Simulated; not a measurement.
Data:

```xyz
5
Lattice="3.9820 0.0000 0.0000 0.0000 2.8971 2.9156 0.0000 -2.8971 2.9156" Properties=species:S:1:pos:R:3 pbc="T T T"
K      1.9910     0.0000     2.9712
Nb     0.0000     0.0000     5.7949
O      0.0000     1.4832     1.6566
O      0.0000    -1.4832     1.6566
O      1.9910     0.0000     0.2131
```

Calculation: PBE with spin-orbit coupling, rigid bands (plane waves, PAW). Condition of this run: functional PBE, cell relaxed with it. How the cell was made: cell and atoms relaxed with PBE.

What conductivity effective mass do dilute electrons have at 300 K?

0.40 (x), 1.06 (y), 0.80 (z) mₑ.

What conductivity effective mass do dilute holes have at 300 K?

1.39 (x), 2.6 (y), 2.5 (z) mₑ.

And the band gap?

2.24 eV at this level; semilocal functionals usually fall short of the measured gap.

Rigid bands, one relaxation time for all states, no polarons.

Formula and space group known from diffraction (Crystallography Open Database), not checked to be the room-temperature form: KNbO3 (Amm2).
